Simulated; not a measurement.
Here is the system:

```yaml
crystal:
  lattice:
    - [3.18076, 0.00000, 0.00000]
    - [0.00000, 4.49827, 0.00000]
    - [0.00000, 0.00000, 15.00000]
  atoms:
    - { symbol: N, position: [0.75000, 0.44342, 0.50000] }
    - { symbol: Ga, position: [0.25000, 0.30658, 0.50000] }
```

No spin polarisation.

The values are results of PBEsol, PAW, 420 eV (scalar-relativistic without spin-orbit coupling), earlier PAW set, not measurements. k-mesh 10×7×1 (Γ-centred); smearing 0.05 eV (Fermi–Dirac). The cell is a slab with vacuum along z.

Q: Predict the band gap, gap character and smallest direct gap.

A: 
- Band gap = 1.62 eV
- Gap character = indirect, U → Γ
- Smallest direct gap = 1.97 eV

No phonon test of stability was made. The cell was made from GaN in the zinc blende structure (space group F-43m, No. 216) by this change: a free-standing slab of 1 layer (2 atoms, 2 a layer) is cut normal to [110], with 15 Å of vacuum and the in-plane cell held at bulk. This is not the structure that GaN has at room temperature and ambient pressure.
